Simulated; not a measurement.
Base system: MgSe in the rock salt structure (space group Fm-3m, No. 225; a = 5.4498 Å). Axes: x, y, z lie along the cube axes.

It is then changed as follows: tensile biaxial strain of 1.79 % in the plane normal to [110], as in epitaxy on a mismatched substrate; the out-of-plane cell vector and the atoms relax.

Levels (PAW): PBEsol (420 eV, without spin-orbit coupling); r2SCAN (500 eV, no spin-orbit coupling); HSE06 (420 eV, scalar-relativistic without spin-orbit coupling).

At the geometry relaxed with PBEsol, these levels gave the following band gaps, in shuffled order: (a) 2.32 eV, (b) 2.49 eV, (c) 1.61 eV.

Match each gap to its level.

(a) r2SCAN; (b) HSE06; (c) PBEsol.

A biaxial case was relaxed in a doubled cell and then solved in the primitive one. Single points use the geometry relaxed with PBEsol. HSE06 was sampled on its mesh, a few special points and the semilocal edge points, so its gap is an upper bound. No phonon test of stability was made.
